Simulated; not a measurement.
**How far PBE and PBEsol part for HfO2, x(Zr) = 0.5, 12 atoms, I4_1/amd**

Start from HfO₂ in the fluorite structure (space group Fm-3m, No. 225; a = 5.098 Å).

(Cell as relaxed with PBE.)

Levels (PAW): PBE (420 eV, scalar-relativistic without spin-orbit coupling); PBEsol (420 eV, scalar-relativistic without spin-orbit coupling).

Each level relaxes its own structure.

```csv
base,PBE,PBEsol
volume per atom,11.04 Å³,10.69 Å³
lattice parameter a,5.098 Å,5.044 Å
band gap,3.75 eV,3.69 eV
```

The change: a fraction x = 0.5 of the Hf sites is given to Zr, ordered in a cell of 12 atoms (symmetry I4_1/amd) and relaxed with that symmetry kept; it stays close to cubic fluorite.

| quantity | PBE | PBEsol |
|---|---|---|
| shortest interatomic distance | 2.208 Å | 2.185 Å |
| shift of the gap caused by the change | -0.28 eV | -0.23 eV |
| band gap | 3.46 eV | 3.46 eV |
| deviation of the volume from the linear (Vegard-type) interpolation | 0.0 % | 0.0 % |
| valence-band top at Γ (three highest levels, from the VBM) | 0.00, -0.22, -0.23 eV | 0.00, -0.23, -0.25 eV |

PBE's shortest interatomic distance lies 0.023 Å above PBEsol's (1.1 %); PBE's shift of the gap caused by the change lies 0.05 eV below PBEsol's; the two agree on the band gap and deviation of the volume from the linear. Neither level is exact; PBEsol is the comparison here, not a measurement.

These are small ordered cells, not random alloys; other orderings at the same x differ. Spin-orbit coupling, missing from the scalar runs, can matter with Hf. No phonon test of stability was made; cubic HfO2 and ZrO2 are known to be unstable at low temperature against oxygen shifts towards the tetragonal phase, which would change the gap and distances. This is not the structure that HfO2 has at room temperature and ambient pressure. This is not the structure that ZrO2 has at room temperature and ambient pressure.
